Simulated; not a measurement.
Surface energy of the (11-22) surface of TiB2 in its 1x1 cell (cut with top plane 2 B + Ti, bottom plane 2 B + Ti), outermost plane spacing 1.10 Å in the ideal cut, worked from total energies, which count from the potentials' own zero.

The numbers are results of PBE (plane waves to 420 eV, PAW), not measurements.

Slab: 30 atoms, B20Ti10, 9.9 Å thick at the start (thin: gaps and levels are the slab's own); k 9x7x1, smearing 0.1 eV, dipole-corrected; all atoms relaxed; symmetry of the start imposed; no spin, no spin-orbit, no U.

```json
[
 {"quantity": "slab, B20Ti10", "value": "-28137.2677 eV"},
 {"quantity": "bulk cell, B2Ti, on the slab's in-plane mesh", "value": "-2814.6935 eV"},
 {"quantity": "area of one face", "value": "23.241 Å²"}
]
```

Q: What surface energy follows, as the mean over the slab's two faces?

A: the slab holds N = 10 bulk cells, so E(slab) − N·E(bulk) = 9.667 eV. Divided by 2A = 46.48 Å² this is 208.0 meV/Å², and with 1 eV/Å² = 16.02 J/m², γ = 3.33 J/m².
